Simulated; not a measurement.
Base system: Cs in the bcc (W type) structure (space group Im-3m, No. 229).

Space group Im-3m (No. 229); a = 6.2746 Å, b = 6.2746 Å, c = 6.2746 Å, α = 90.00°, β = 90.00°, γ = 90.00°

| atom | site | symmetry | x | y | z |
|---|---|---|---|---|---|
| Cs | 2a | m-3m | 0.0000 | 0.0000 | 0.0000 |
(The calculation used a cell of 1 atom; values per cell refer to that cell.)

The other end (x = 1) is K in the bcc (W type) structure (space group Im-3m, No. 229): 76.71 Å³/atom, gap zero.

Computed with r2SCAN (PAW; 500 eV plane waves; no SOC), earlier PAW set.

For the base:

The volume per atom is 123.52 Å³ and the band gap comes out as zero.

Now apply this change: a fraction x = 0.5 of the Cs sites is given to K, ordered in a cell of 2 atoms (starting symmetry Pm-3m) and fully relaxed.

Starting cell:

```
CsK
1.0
   -5.85029     0.00000     0.00000
    0.00000    -5.85029     0.00000
    0.00000     0.00000     5.85029
K Cs
1 1
Direct
  0.00000   0.00000   0.00000
  0.50000   0.50000   0.50000
```

**Question.** What does the calculation give for the volume per atom after the change?

**Answer.** The volume per atom shrinks by 25.07 Å³ (123.52 Å³ → 98.45 Å³).

**Question.** Estimate the effect on the band gap.

**Answer.** The band gap remains zero.

These are small ordered cells, not random alloys; other orderings at the same x differ. Whether these cells are dynamically stable was not tested. The final runs are not spin-polarised.
